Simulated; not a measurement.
# Lu, pressure series

The reference is Lu in the hcp (Mg type) structure (space group P6_3/mmc, No. 194; a = 3.504 Å, c = 5.452 Å).

Cell and atoms are relaxed at each pressure.

Calculations: r2SCAN, no SOC, earlier PAW set.

Notes on the quantities. enthalpy: H = E + PV relative to the base's energy.

```csv
change,c/a ratio,enthalpy,density,shortest interatomic distance
base,1.556,–,10.02 g/cm³,3.395 Å
pressure −2 GPa,1.561,-0.37 eV/atom,9.56 g/cm³,3.452 Å
pressure −1 GPa,1.558,-0.18 eV/atom,9.80 g/cm³,3.421 Å
pressure 0.3 GPa,1.555,+0.05 eV/atom,?,?
pressure 0.7 GPa,1.554,+0.13 eV/atom,10.17 g/cm³,3.377 Å
pressure 1.5 GPa,1.553,+0.27 eV/atom,10.33 g/cm³,3.359 Å
pressure 3 GPa,1.550,+0.53 eV/atom,10.62 g/cm³,3.326 Å
pressure 5 GPa,1.547,+0.86 eV/atom,10.98 g/cm³,3.288 Å
pressure 7.5 GPa,1.544,+1.27 eV/atom,11.40 g/cm³,3.245 Å
pressure 10 GPa,1.542,+1.66 eV/atom,11.79 g/cm³,3.207 Å
```

What belongs in the blanks?


- pressure 0.3 GPa, density: 10.09 g/cm³
- pressure 0.3 GPa, shortest interatomic distance: 3.387 Å

Load acts through the strain it causes; cell and atoms are relaxed under it. No phonon test of stability was made. No other phases were tried under pressure.
